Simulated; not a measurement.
SiH3 on the 1x1 (110) surface of rutile TiO2 (cut with top plane O), one in a 2x1 cell, energies for each (38.9 Å²). Energies are against SiH4(g) − ½ H2(g), without zero-point or thermal terms; each row is named by its start.

Host crystal: rutile TiO2, with a band gap (PBE, scalar-relativistic without spin-orbit coupling).

Computed with PBE (plane waves to 420 eV, PAW).

Set-up: 52 atoms, 12.7 Å thick at the start under the adsorbate; mesh 4x3x1; 0.01 eV smearing; dipole correction on; 24 atoms held, the rest relaxed; each run with such symmetry as its start has; spin-polarised, no spin-orbit, no U, no dispersion correction.

A negative adsorption energy means that the adsorbate is more stable on the surface than in its reference. Starts that drift may end in the same place. Heights count from the host atoms within 0.3 Å of the top one. Moments of ungapped slabs depend on the mesh.

| starting site | E_ads (eV) | height (Å) | nearest host atom (Å) | bonded to | change of the vacuum step (eV) | lateral drift (Å) | moment (μB) |
|---|---|---|---|---|---|---|---|
| top O | -0.49 | 1.74 | O 1.67 | O | -1.26 | 0.1 | 0.6 |
| over Ti at depth 1.1 Å | -0.49 | 1.74 | O 1.67 | O | -1.26 | 1.3 | 0.6 |
| over O at depth 1.2 Å | (withheld) | 0.90 | O 1.71 | O + 2 Ti | -1.11 | 0.4 | 0.8 |

Task: Complete the blanks.

Result: 
- over O at depth 1.2 Å, E_ads (eV): 0.09
